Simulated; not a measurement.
Take BeTe in the zinc blende structure (space group F-43m, No. 216; a = 5.6635 Å) as the base. Axes: x, y, z lie along the cube axes.

Computed with PBE/PAW, without spin-orbit coupling.

Strains are applied to the cell and any free atomic positions relax; under biaxial strain the out-of-plane vector relaxes too.

One change was made to it. Results:

The smallest direct gap drops by 0.24 eV (3.64 eV → 3.40 eV); the pressure (mean of the normal stresses, compression positive) decreases by 10.9 kbar to -10.8 kbar.

Q: Name the change that was made.
(A) biaxial strain +2.50 %, plane normal [111], relaxed out of plane
(B) biaxial strain −2.08 %, plane normal [111], relaxed out of plane
(C) biaxial strain +1.25 %, plane normal [111], relaxed out of plane

A: C, biaxial strain +1.25 %, plane normal [111], relaxed out of plane. For comparison, the smallest direct gap in the other runs: biaxial strain −2.08 %, plane normal [111], relaxed out of plane gives 3.24 eV; biaxial strain +2.50 %, plane normal [111], relaxed out of plane gives 3.14 eV.

With Te present, leaving out spin-orbit coupling can change the band edges. Whether these cells are dynamically stable was not tested.
